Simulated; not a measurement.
## Ru on a Ag site (surface) in a 3x3 cell of the 1x1 (111) surface of fcc Ag

Computed with PBE (plane waves to 420 eV, PAW).

Model: 36-atom slab, 7.1 Å thick at the start (thin: gaps and levels are the slab's own), 4x4x1 mesh, Fermi-Dirac 0.1 eV, dipole correction, 9 atoms held, the rest relaxed; symmetry of the start imposed; no spin, no spin-orbit, no U.

```
Quantity                                                                              Result
----------------------------------------------------------------------------------  --------
formation energy against fcc Ag, hcp Ru                                              2.66 eV
work function of the top face                                                        4.58 eV
change of the work function                                                          0.14 eV
change of the step from the bottom to the top vacuum level, against the clean slab  0.094 eV
energy released by relaxation                                                        0.14 eV
inward shift of the Ru atom                                                           0.17 Å
```
